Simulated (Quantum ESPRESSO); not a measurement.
A self-consistent single point of HfO2 (P4_2/nmc, 6 atoms in the cell) with Quantum ESPRESSO.

Computed with PBEsol, GBRV 1.5 ultrasoft (PBESOL) pseudopotentials (plane waves; Quantum ESPRESSO).

```yaml
crystal:
  lattice:
    - [3.61068, 0.00000, 0.00000]
    - [0.00000, 3.61068, 0.00000]
    - [0.00000, 0.00000, 5.24840]
  atoms:
    - { symbol: Hf, position: [0.50000, 0.50000, 0.50000] }
    - { symbol: Hf, position: [0.00000, 0.00000, 0.00000] }
    - { symbol: O, position: [0.00000, 0.50000, 0.69721] }
    - { symbol: O, position: [0.00000, 0.50000, 0.19721] }
    - { symbol: O, position: [0.50000, 0.00000, 0.80279] }
    - { symbol: O, position: [0.50000, 0.00000, 0.30279] }
```

Reference input (self-consistent single point, DFT, PBE, plane waves, GBRV 1.5 ultrasoft (PBE) pseudopotentials): ecutwfc = 40 Ry; ecutrho = 320 Ry; occupations = smearing; smearing = fd; degauss = 0.0036749 Ry; potentials = {Hf: hf_pbe_v1.uspp.F.UPF, O: o_pbe_v1.2.uspp.F.UPF}; K_POINTS = automatic 5 5 3 0 0 0; conv_thr = 1e-10 Ry; mixing_beta = 0.3. This run's input differs from it in these lines:

```diff
@@ -25,4 +25,4 @@
 ATOMIC_SPECIES
-Hf   178.4900  hf_pbe_v1.uspp.F.UPF
-O     15.9990  o_pbe_v1.2.uspp.F.UPF
+Hf   178.4900  hf_pbesol_v1.uspp.F.UPF
+O     15.9990  o_pbesol_v1.2.uspp.F.UPF
 ATOMIC_POSITIONS angstrom
```

Output, abridged:

```
     Self-consistent Calculation

     iteration #  1     ecut=    40.00 Ry     beta= 0.30

     negative rho (up, down):  2.340E-01 0.000E+00

     total energy              =    -447.10043697 Ry
     estimated scf accuracy    <       2.08947820 Ry

     iteration #  2     ecut=    40.00 Ry     beta= 0.30

     negative rho (up, down):  2.309E-01 0.000E+00

     total energy              =    -446.88102955 Ry
     estimated scf accuracy    <       0.60498078 Ry

     iteration #  3     ecut=    40.00 Ry     beta= 0.30

     negative rho (up, down):  2.329E-01 0.000E+00

     total energy              =    -446.94779502 Ry
     estimated scf accuracy    <       0.06918742 Ry

   [... 10 blocks of this kind left out ...]

     iteration # 14     ecut=    40.00 Ry     beta= 0.30

     negative rho (up, down):  2.354E-01 0.000E+00

     total energy              =    -446.96380538 Ry
     estimated scf accuracy    <          2.0E-10 Ry

     iteration # 15     ecut=    40.00 Ry     beta= 0.30

     negative rho (up, down):  2.354E-01 0.000E+00
     End of self-consistent calculation

     the Fermi energy is    12.4824 ev

!    total energy              =    -446.96380538 Ry
     estimated scf accuracy    <          1.1E-12 Ry
     smearing contrib. (-TS)   =      -0.00000000 Ry
     internal energy E=F+TS    =    -446.96380538 Ry

     convergence has been achieved in  15 iterations

     negative rho (up, down):  2.354E-01 0.000E+00

     Forces acting on atoms (cartesian axes, Ry/au):

     atom    1 type  1   force =     0.00000000    0.00000000    0.00000000
     atom    2 type  1   force =     0.00000000    0.00000000    0.00000000
     atom    3 type  2   force =     0.00000000    0.00000000   -0.00581839
     atom    4 type  2   force =     0.00000000    0.00000000   -0.00581839
     atom    5 type  2   force =     0.00000000    0.00000000    0.00581839
   [... lines left out ...]
     Total force =     0.011637     Total SCF correction =     0.000001
   [... lines left out ...]

     negative rho (up, down):  2.354E-01 0.000E+00
          total   stress  (Ry/bohr**3)                   (kbar)     P=     -107.33
  -0.00074491   0.00000000   0.00000000         -109.58        0.00        0.00
   0.00000000  -0.00074491   0.00000000            0.00     -109.58        0.00
   0.00000000   0.00000000  -0.00069910            0.00        0.00     -102.84

   JOB DONE.
```

The run converged in 15 iterations. Against the reference run the pressure goes from -3.27 to -10.73 GPa, the largest force goes from 0.104 to 0.150 eV/Å and the gap on the mesh goes from 4.639 to 4.525 eV.

The starting cell comes from a database of computed structures (which also holds hypothetical and non-ambient phases and stackings), without a prior relaxation at this level. Its lattice was rescaled by a random factor within 2.5 % of one. Spin-orbit coupling is off. With a pressure of about -11 GPa the cell is away from its equilibrium volume at this level.

Cost on one core of a shared machine: roughly 70 s.
